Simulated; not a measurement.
GaP (I-4m2), PBEsol with spin-orbit coupling, rigid bands: Condition of this run: uniaxial stress zz = 1 GPa (compression positive) (the target of the relaxation). band gap 1.30 eV, N_c = 1.28e19 cm⁻³ and N_v = 9.16e18 cm⁻³ at 300 K, conductivity masses along x (a = (0.00, 2.73, 2.69) Å; b = (2.73, 0.00, 2.69) Å; c = (2.73, 2.73, 0.00) Å) of 0.250 mₑ (electrons) and 0.457 mₑ (holes). Take k_BT = 0.02585 eV.

Q: A film of it is 3 nm thick, with its normal along the direction named. Estimate the confinement energies in an infinite well.

A: ħ²π²/(2m t²) = 0.376 eV·nm²/(m/mₑ × t²) gives 167 meV for electrons and 91.4 meV for holes, so the gap would widen to about 1.56 eV. Finite barriers and nonparabolic bands lower this, and with several valleys or bands the heaviest mass along the normal sets the lowest level, not this average.

Q: What thermal injection velocity √(2k_BT/πm) limits a ballistic channel along the direction named?

A: 1.08e7 cm/s for electrons and 7.96e6 cm/s for holes, a ratio of √(m_h/m_e) = 1.35, for dilute carriers.

Q: What built-in voltage has an abrupt junction with N_A = 1e17 and N_D = 1e18 cm⁻³, all dopants ionised?

A: V_bi = E_g/e − (k_BT/e) ln(N_c N_v/(N_A N_D)) = 1.30 − 0.02585 × 7.07 = 1.12 V. It follows the computed gap one for one.

Rigid, parabolic bands with the computed gap; masses take one relaxation time for all states.
